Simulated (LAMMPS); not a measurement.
SiO2 (quartz) at 2520 K and zero pressure, started from the crystal, with several potentials, in cells of their own sizes.

Interatomic potentials used:
- SiO.1990.vashishta: classical MD, pair style vashishta, file SiO.1990.vashishta (LAMMPS); P. Vashishta, R. K. Kalia, J. P. Rino, and I. Ebbsjo, Phys. Rev. B 41, 12197 (1990).
- SiO.1994.vashishta: classical MD, pair style vashishta, file SiO.1994.vashishta (LAMMPS); Nakano, Kalia, and Vashishta, J. Non-Crystal. Solids, v. 171, p. 157 (1994)
- SiO.tersoff: classical MD, pair style tersoff, file SiO.tersoff (LAMMPS); S. Mumetoh et al, Comp Mat Sci, 39, 334-339 (2007)
- ionic pair potential bks1990: classical MD, Buckingham potential of van Beest, Kramer and van Santen, Phys. Rev. Lett. 64, 1955 (1990), used with rigid ions (no shells), PPPM sums, short-range terms cut at 10 Å, modified for these runs by an r^-4 repulsive force inside the short-range force's maximum (LAMMPS)

| potential | state | volume | first peak of g(r), O-Si | coordination number of O by Si | mean phonon frequency | rough cost (ms per atom and simulated ps) |
|---|---|---|---|---|---|---|
| ionic pair potential bks1990 | solid that has left the starting structure; no diffusion seen in 21 ps | 13.336 ± 0.007 Å³/atom | 1.60 Å, height 11.3 | 2.00 (counted to 2.38 Å) | 17.7 THz | 10 to 30 |
| SiO.tersoff | crystal; no diffusion seen in 30 ps | 14.227 ± 0.003 Å³/atom | 1.65 Å, height 11.7 | 2.00 (counted to 2.38 Å) | - | 1 to 3 |
| SiO.1990.vashishta | solid that has left the starting structure; no diffusion seen in 30 ps | 13.192 ± 0.007 Å³/atom | 1.61 Å, height 11.9 | 2.00 (counted to 2.50 Å) | 18.9 THz | 10 to 30 |
| SiO.1994.vashishta | crystal; no diffusion seen in 30 ps | 14.025 ± 0.002 Å³/atom | 1.61 Å, height 11.7 | - | 18.2 THz | 1 to 3 |

Costs are rough: whole-run CPU time with set-up and analysis, from shared machines, in bands a factor of about three wide.

Caution (all rows): real silica is liquid at 2520 K, so a solid here doesn't show that quartz is stable at this temperature.

Caution (all rows): a run this short can hold a crystal over, or a liquid under, the potential's own melting point, which these runs don't give.

States go by the mean squared displacement: a species diffuses where it passes 1.5 Å², still rises and gives D over 1e-6 cm²/s; a crystal has left its structure where atoms lie 0.35 Å off their sites on average or a cubic box changes its shape by 3 %, or the axial ratios of another lie 8 % off the starting cell's, which the potential's own relaxation can also do. The start is α-quartz, and its change to β-quartz on heating, which shifts atoms without breaking bonds, can also count as leaving the structure.

Uncertainties are statistical and leave out the potential's own error.
